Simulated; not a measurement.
A structure of AlN-ML on AlN-ML (facing Al atop Al and N atop N, which symmetry holds and which is mostly a maximum against sliding; AlN-ML a predicted or substrate-bound sheet, here free) off equilibrium:

```xyz
4
Lattice="3.1214 0.0000 0.0000 -1.5607 2.7032 0.0000 0.0000 0.0000 21.5500" Properties=species:S:1:pos:R:3 pbc="T T T"
Al     0.0000     1.8021     9.0000
N      1.5607     0.9011     9.0000
Al     0.0000     1.8021    12.5500
N      1.5607     0.9011    12.5500
```

All values below come from PBE+D3(BJ) (plane waves to 420 eV, PAW). No spin–orbit coupling. Its k-point mesh 12×12×1, Fermi–Dirac width 0.01 eV. A dipole correction is on.

**Question.** What forces act on the atoms (eV/Å, in the order given)?

**Answer.** 
```csv
atom,Fx,Fy,Fz
Al1,0.000,0.000,-0.054
N2,0.000,0.000,-0.116
Al3,0.000,0.000,0.053
N4,0.000,0.000,0.116
```
